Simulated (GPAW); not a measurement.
Input and output of a self-consistent single point for Sr4Se3S (R-3m, 8 atoms in the cell) (GPAW)

Method of the run: PBEsol, GPAW PAW datasets PBEsol (made by gpaw-setup) (plane waves; GPAW).

This input was run:

```python
from ase import Atoms
from ase.units import GPa
from gpaw import GPAW, PW, FermiDirac

atoms = Atoms(['Sr', 'Sr', 'Sr', 'Sr', 'Se', 'Se', 'Se', 'S'],
              cell=[[2.236384, 1.291177, 14.617520],
                    [-2.236384, 1.291177, 14.617520],
                    [0.000000, -2.582354, 14.617520]],
              scaled_positions=[[0.875707, 0.875707, 0.875707],
                                [0.124293, 0.124293, 0.124293],
                                [0.372893, 0.372893, 0.372893],
                                [0.627107, 0.627107, 0.627107],
                                [0.251430, 0.251430, 0.251430],
                                [0.748570, 0.748570, 0.748570],
                                [0.500000, 0.500000, 0.500000],
                                [0.000000, 0.000000, 0.000000]],
              pbc=True)

calc = GPAW(mode=PW(550),
            xc='PBEsol',
            kpts=(3, 3, 3),
            occupations=FermiDirac(0.02),
            nbands=-6,
            convergence={'bands': -4},
            symmetry={'symmorphic': False, 'tolerance': 0.0005},
            maxiter=100)

atoms.calc = calc

energy = atoms.get_potential_energy()
print('Energy (eV):', round(energy, 6))
forces = atoms.get_forces()
print('Forces (eV/Ang):')
print(forces.round(5))
stress = atoms.get_stress()
print('Stress (GPa, Voigt):', (stress / GPa).round(4))
```

Output, abridged:

```
Input parameters:
  convergence: {bands: -4}
  kpts: [3 3 3]
  maxiter: 100
  mode: {ecut: 550.0,
         name: pw}
  nbands: -6
  occupations: {fixmagmom: False,
                name: fermi-dirac,
                width: 0.02}
  symmetry: {symmorphic: False,
             tolerance: 0.0005}
  xc: PBEsol

species:
  Sr:
    name: Strontium
    Z: 38.0
    valence: 10
    core: 28
    charge: 0.0
    file: Sr.PBEsol.gz

    # Using partial waves for Sr as LCAO basis

  Se:
    name: Selenium
    Z: 34.0
    valence: 6
    core: 28
    charge: 0.0
    file: Se.PBEsol.gz

    # Using partial waves for Se as LCAO basis

  S:
    name: Sulfur
    Z: 16.0
    valence: 6
    core: 10
    charge: 0.0
    file: S.PBEsol.gz

    # Using partial waves for S as LCAO basis

Reference energy: -554793.536725  # eV

Spin-paired calculation

Convergence criteria:
 Maximum [total energy] change in last 3 cyles: 0.0005 eV / valence electron
 Maximum integral of absolute [dens]ity change: 0.0001 electrons / valence electron
 Maximum integral of absolute [eigenst]ate change: 4e-08 eV^2 / valence electron
 Maximum number of scf [iter]ations: 100

Symmetries present (total): 12
Symmetries with fractional translations: 0
27 k-points: 3 x 3 x 3 Monkhorst-Pack grid
6 k-points in the irreducible part of the Brillouin zone
       k-points in crystal coordinates                weights
   0:     0.00000000    0.00000000    0.00000000          1/27
   1:     0.33333333    0.00000000   -0.33333333          6/27
   2:     0.33333333    0.00000000    0.00000000          6/27
   3:     0.33333333    0.33333333   -0.33333333          6/27
   4:     0.33333333    0.33333333    0.00000000          6/27
   5:     0.33333333    0.33333333    0.33333333          2/27

Wave functions: Plane wave expansion
  Cutoff energy: 550.000 eV
  Number of coefficients (min, max): 7412, 7457
  Pulay-stress correction: 0.000000 eV/Ang^3 (de/decut=0.000000)

Occupation numbers: Fermi-Dirac:
  width: 0.0200  # eV

Eigensolver

Densities:
  Coarse grid: 81*81*81 grid
  Fine grid: 162*162*162 grid
  Total Charge: 0.000000

Density mixing:
  Method: separate
  Backend: pulay
  Linear mixing parameter: 0.05
  old densities: 5
  Damping of long wavelength oscillations: 50

Hamiltonian:
  XC and Coulomb potentials evaluated on a 162*162*162 grid
  External potential:
    NoExternalPotential

XC parameters: PBEsol with 2 nearest neighbor stencil

Number of atoms: 8
Number of atomic orbitals: 36
Number of bands in calculation: 38
Number of valence electrons: 64
Bands to converge: 34

Density initialized from atomic densities
  36 bands from LCAO basis set
  2 bands from random numbers

Atomic positions and initial magnetic moments

Positions:
   0 Sr    -0.000000    0.000000   38.401994    ( 0.0000,  0.0000,  0.0000)
   1 Sr     0.000000    0.000000    5.450566    ( 0.0000,  0.0000,  0.0000)
   2 Sr     0.000000   -0.000000   16.352313    ( 0.0000,  0.0000,  0.0000)
   3 Sr    -0.000000    0.000000   27.500247    ( 0.0000,  0.0000,  0.0000)
   4 Se     0.000000   -0.000000   11.025849    ( 0.0000,  0.0000,  0.0000)
   5 Se     0.000000    0.000000   32.826711    ( 0.0000,  0.0000,  0.0000)
   6 Se     0.000000    0.000000   21.926280    ( 0.0000,  0.0000,  0.0000)
   7 S      0.000000    0.000000    0.000000    ( 0.0000,  0.0000,  0.0000)

Unit cell:
           periodic     x           y           z      points  spacing
  1. axis:    yes    2.236384    1.291177   14.617520    81     0.0476
  2. axis:    yes   -2.236384    1.291177   14.617520    81     0.0476
  3. axis:    yes    0.000000   -2.582354   14.617520    81     0.0476

  Lengths:  14.843869  14.843869  14.843869
  Angles:   17.330406  17.330406  17.330405

Effective grid spacing dv^(1/3) = 0.0781

     iter     time        total  log10-change:
                         energy   eigst   dens
iter:   1 --:--:--   -40.427876   +0.13
iter:   2 --:--:--   -40.367237   -0.68  -1.10
iter:   3 --:--:--   -39.875906   -0.52  -1.16
iter:   4 --:--:--   -39.955556   -0.48  -1.32
iter:   5 --:--:--   -39.817509   -0.69  -1.59
iter:   6 --:--:--   -39.819192   -0.61  -2.16
iter:   7 --:--:--   -39.826745c  -0.92  -2.35
iter:   8 --:--:--   -39.809896c  -1.78  -2.22
iter:   9 --:--:--   -39.810108c  -2.30  -2.73
iter:  10 --:--:--   -39.808690c  -2.92  -2.73
iter:  11 --:--:--   -39.808484c  -3.58  -3.04
iter:  12 --:--:--   -39.808520c  -3.91  -3.25
   [... 5 lines left out ...]
iter:  18 --:--:--   -39.808489c  -6.59  -3.84
iter:  19 --:--:--   -39.808487c  -6.67  -3.84
iter:  20 --:--:--   -39.808492c  -6.01  -3.84
iter:  21 --:--:--   -39.808491c  -6.91  -3.94
iter:  22 --:--:--   -39.808488c  -6.14  -3.99
iter:  23 --:--:--   -39.808488c  -7.21  -4.56c
iter:  24 --:--:--   -39.808488c  -8.00c -4.66c

Converged after 24 iterations.

Dipole moment: (-0.000000, 0.000000, -0.000000) |e|*Ang

Energy contributions relative to reference atoms: (reference = -554793.536725)

Kinetic:        +24.364280
Potential:      -21.594202
External:        +0.000000
XC:             -41.648484
Entropy (-ST):   -0.000000
Local:           -0.930081
SIC:             +0.000000
--------------------------
Free energy:    -39.808488
Extrapolated:   -39.808488

Showing only first 2 kpts
 Kpt  Band  Eigenvalues  Occupancy
  0    30      3.58582    2.00000
  0    31      3.58582    2.00000
  0    32      6.20260    0.00000
  0    33      7.32930    0.00000

  1    30      2.64327    2.00000
  1    31      2.67437    2.00000
  1    32      7.63325    0.00000
  1    33      7.71841    0.00000

Fermi level: 4.42003

Gap: 2.560 eV
Transition (v -> c):
  (s=0, k=0, n=31, [0.00, 0.00, 0.00]) -> (s=0, k=2, n=32, [0.33, 0.00, 0.00])
Direct/indirect transitions are different
Direct gap: 2.617 eV
Transition at: (s=0, k=0, n=31, [0.00, 0.00, 0.00])
Energy (eV): -39.808488

Forces in eV/Ang:
  0 Sr    0.00000    0.00000    0.00532
  1 Sr    0.00000   -0.00000   -0.00532
  2 Sr    0.00000   -0.00000    0.02700
  3 Sr    0.00000    0.00000   -0.02700
  4 Se    0.00000    0.00000   -0.00422
  5 Se    0.00000   -0.00000    0.00422
  6 Se    0.00000    0.00000   -0.00000
  7 S     0.00000    0.00000    0.00000

Stress tensor:
     0.019747     0.000000     0.000000
     0.000000     0.019747     0.000000
     0.000000     0.000000     0.021838
Stress (GPa, Voigt): [3.1638 3.1638 3.4988 0.     0.     0.    ]
```

The run converged in 24 iterations. The printed gap is the smallest one on the coarse 3 x 3 x 3 mesh, not a converged band gap: the mesh has no zone-boundary points (coordinates of 1/2), where the conduction band of such rocksalt-like strontium chalcogenides has its minimum, so the true gap at this level is likely smaller. GPAW prints stress with tension positive.

The starting cell comes from a database of computed structures (which also holds hypothetical and non-ambient phases and stackings), without a prior relaxation at this level. Its lattice was rescaled by a random factor within 2.5 % of one. With a pressure of about -3 GPa the cell is away from its equilibrium volume at this level.

Cost on one core of a shared machine: roughly 5 min.
